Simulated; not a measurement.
The parent structure is KI in the rock salt structure (space group Fm-3m, No. 225; a = 7.182 Å). Axes: x, y, z lie along the cube axes.

Method: PBE/PAW, no SOC.

For the base:

| Quantity | Value |
|---|---|
| Valley order | Γ 3.86 eV; X along ⟨100⟩ 5.02 eV |

One thing is altered: biaxial strain −1.67 %, plane normal [111], relaxed out of plane (Cartesian); in-plane vectors clamped, the third vector and the atoms free.

### Question
Estimate the effect on the in-plane stress.

### Answer
The mean in-plane stress (compression positive) comes out as +0.3 GPa.

### Question
Estimate the effect on the energy relative to the base.

### Answer
The energy goes up by 1.3 meV/atom.

### Question
How does this affect the valley order?

### Answer
The valley order (the lowest conduction-band minima on the path, energy above the VBM, named in the base's zone) goes from Γ 3.86 eV; X along ⟨100⟩ 5.02 eV to Γ 3.86 eV; X along [010] 4.96 eV.

Spin-orbit coupling, missing from the scalar runs, can matter with I. The levels and masses belong to the bands next to the band gap. Whether these cells are dynamically stable was not tested.
